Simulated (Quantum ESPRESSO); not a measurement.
## Habitual settings against a tight run: Al₂ZnTe₄ (I-4, 7 atoms in the cell)

Self-consistent single point.

```
Al2ZnTe4
1.0
   -3.02236     3.02236     5.96456
    3.02236    -3.02236     5.96456
    3.02236     3.02236    -5.96456
Al Zn Te
2 1 4
Direct
  0.25000   0.75000   0.50000
  0.50000   0.50000   0.00000
  0.00000   0.00000   0.00000
  0.62731   0.13188   0.02299
  0.86812   0.89111   0.49543
  0.10889   0.60432   0.97701
  0.39568   0.37269   0.50457
```

Level of theory: PBEsol, GBRV 1.5 ultrasoft (PBESOL) pseudopotentials (plane waves; Quantum ESPRESSO).

Base settings: ecutwfc = 50 Ry; ecutrho = 250 Ry; occupations = fixed; potentials = {Al: al_pbesol_v1.uspp.F.UPF, Zn: zn_pbesol_v1.uspp.F.UPF, Te: te_pbesol_v1.uspp.F.UPF}; K_POINTS = automatic 4 4 4 0 0 0; nbnd = 29; conv_thr = 1e-10 Ry; mixing_beta = 0.3.

Tight run (finer mesh or higher cutoff; not a proven limit): ecutwfc: 50 Ry → 70 Ry; ecutrho: 250 Ry → 350 Ry; conv_thr: 1e-10 Ry → 7.3e-11 Ry; K_POINTS: automatic 4 4 4 0 0 0 → automatic 6 6 6 0 0 0. It gave top of the valence band (on the code's own zero) 4.35 eV; gap on the k-point mesh 1.61 eV; pressure -0.98 GPa; largest force (vector length) 0.123 eV/Å.

Quick runs, as changes from the base:
- A: the base itself
- B: ecutwfc: 50 Ry → 40 Ry; ecutrho: 250 Ry → 200 Ry; occupations: fixed → smearing; nbnd: 29 → default; K_POINTS: automatic 4 4 4 0 0 0 → automatic 2 2 2 0 0 0; smearing: default → marzari-vanderbilt; degauss: default → 0.036749 Ry
- C: ecutwfc: 50 Ry → 40 Ry; ecutrho: 250 Ry → 200 Ry; K_POINTS: automatic 4 4 4 0 0 0 → automatic 6 6 6 1 1 1
- D: ecutwfc: 50 Ry → 25 Ry; ecutrho: 250 Ry → 125 Ry; conv_thr: 1e-10 Ry → 7.3e-05 Ry; K_POINTS: automatic 4 4 4 0 0 0 → automatic 2 2 2 1 1 1
- E: ecutwfc: 50 Ry → 30 Ry; ecutrho: 250 Ry → 150 Ry; conv_thr: 1e-10 Ry → 7.3e-06 Ry; K_POINTS: automatic 4 4 4 0 0 0 → automatic 3 3 3 1 1 1

Energies are extrapolated to zero smearing width, which holds to low order in the width alone (under cold and Methfessel-Paxton smearing the free energy itself is taken).

Dashes: gap of B, no gap found; time of D, under 30 s.

Gaps are read on each run's own mesh, which may miss the band edges.

The count of work is k-points × plane waves × bands × iterations; it is no time. Core times come from one kind of shared machine and are given to one figure; runs under 30 s give none.

The starting cell comes from a database of computed structures (which also holds hypothetical and non-ambient phases and stackings), without a prior relaxation at this level. Its lattice was rescaled by a random factor within 2.5 % of one. Spin-orbit coupling is off.

```
run  energy less tight (meV/atom)  largest miss in a force vector (eV/Å)  gap on the mesh less tight (eV)  count of work / tight  core time / tight (rough)
---  ----------------------------  -------------------------------------  -------------------------------  ---------------------  -------------------------
A                             2.5                                  0.002                            0.000                   0.22                        0.2
B                            48.2                                  0.031                                –                  0.046                       0.05
C                             5.0                                  0.001                            0.122                   0.39                        0.3
D                           789.2                                  0.058                            0.745                 0.0076                          –
E                           112.6                                  0.018                            0.261                  0.023                       0.03
```

Among the runs at the tight run's level, the energy misses run from 2.5 to 789.2 meV/atom.

Left out of this page: 1 run of the series outside the window shown, repeating another row's setting, or not comparable.
